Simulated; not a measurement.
System: C11b WSi₂. Method: PBEsol (PAW).

Total energies, extrapolated to zero smearing (they compare only within this program, potentials and cutoff):

| system | energy (eV/atom) |
|---|---|
| C11b WSi₂, relaxed | -3833.6325 |
| diamond-structure Si | -621.4927 |
| bcc W | -10256.5684 |

Problem. Work out the formation enthalpy per atom.

Solution. ΔH_f ≈ ΔE = -3833.6325 − [2 × (-621.4927) + 1 × (-10256.5684)]/3 = -0.448 eV/atom (0 K, no vibrations). The reference value is -0.283 ± 0.02 eV/atom (measured, 298 K, copied from a table, unchecked, no zero-point or thermal correction; as tabulated in Wang et al. (2021), doi:10.1038/s41598-021-94550-5), a difference of -0.165 eV/atom.

Spin–orbit coupling is left out; its size isn't shown.

The PAW data were made under PBE.

The program is a first-principles code.
